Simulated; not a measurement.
Li on the 1x1 (110) surface of rutile TiO2 (cut with top plane O), one in a 1x1 cell, energies for each (19.5 Å²). Energies are against an atom of bcc Li, without zero-point or thermal terms; each row is named by its start.

Host crystal: rutile TiO2, with a band gap (PBE, scalar-relativistic without spin-orbit coupling).

Computed with PBE (plane waves to 420 eV, PAW).

Set-up: 25 atoms, 12.7 Å thick at the start under the adsorbate; mesh 8x3x1; 0.01 eV smearing; dipole correction on; 12 atoms held, the rest relaxed; each run with such symmetry as its start has; spin-polarised, no spin-orbit, no U, no dispersion correction.

A negative adsorption energy means that the adsorbate is more stable on the surface than in its reference. Starts that drift may end in the same place. Symmetry kept Li from moving sideways in the first two rows, so their zero drift doesn't show that these sites are minima. Heights count from the host atoms within 0.3 Å of the top one. Moments of ungapped slabs depend on the mesh.

```tsv
starting site	E_ads (eV)	height (Å)	nearest host atom (Å)	near neighbours	change of the vacuum step (eV)	lateral drift (Å)	moment (μB)
top O	-0.05	1.75	O 1.75	O + 2 Ti	-2.12	0.0	0.9
over Ti at depth 1.1 Å	-0.61	1.10	O 1.84	2 O + Ti	-3.00	0.0	0.5
over O at depth 1.2 Å	-0.70	0.66	O 1.93	3 O + Ti	-3.36	0.8	0.8
```
